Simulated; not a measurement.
A computed series for hypothetical R3c PbZrO3: response to strain

The reference is PbZrO3 (space group R3c, No. 161; a hypothetical phase, not in the database extracts checked).

```
PbZrO3
1.0
    2.95598     1.70664     4.89911
   -2.95598     1.70664     4.89911
    0.00000    -3.41328     4.89911
Pb Zr O
2 2 6
Direct
  0.71224   0.71224   0.71224
  0.21224   0.21224   0.21224
  0.98511   0.98511   0.98511
  0.48511   0.48511   0.48511
  0.78532   0.26469   0.70234
  0.26469   0.70234   0.78532
  0.70234   0.78532   0.26469
  0.28532   0.20234   0.76469
  0.20234   0.76469   0.28532
  0.76469   0.28532   0.20234
```

Cartesian axes are those of the cell as printed.

Strains are applied to the cell and any free atomic positions relax. At +1.60 % isotropic strain the atoms relax from R3c into the higher symmetry R3m (No. 160), so that row describes a different structure and not just a stretched R3c cell.

Calculations: PBE (PAW; 420 eV plane waves; no spin-orbit coupling).

Notes on the quantities. energy relative to the base: free energy F; pressure: mean of the normal stresses, compression positive.

| change | energy relative to the base | pressure | largest internal atomic displacement |
|---|---|---|---|
| base | 0 meV/atom | 0.0 kbar | – |
| isotropic strain −2.18 % | ___ | 83.3 kbar | 0.127 Å |
| isotropic strain +1.60 % | ___ | -35.2 kbar | 0.250 Å |
| tensor shear ε_xy = +2.47 % | ___ | -0.3 kbar | 0.062 Å |
| tensor shear ε_xy = −3.19 % | +11 meV/atom | -0.5 kbar | 0.084 Å |

Q: What belongs in the blanks?

A: 
- isotropic strain −2.18 %, energy relative to the base: +22 meV/atom
- isotropic strain +1.60 %, energy relative to the base: +7.6 meV/atom
- tensor shear ε_xy = +2.47 %, energy relative to the base: +6.7 meV/atom

Whether these cells are dynamically stable was not tested.
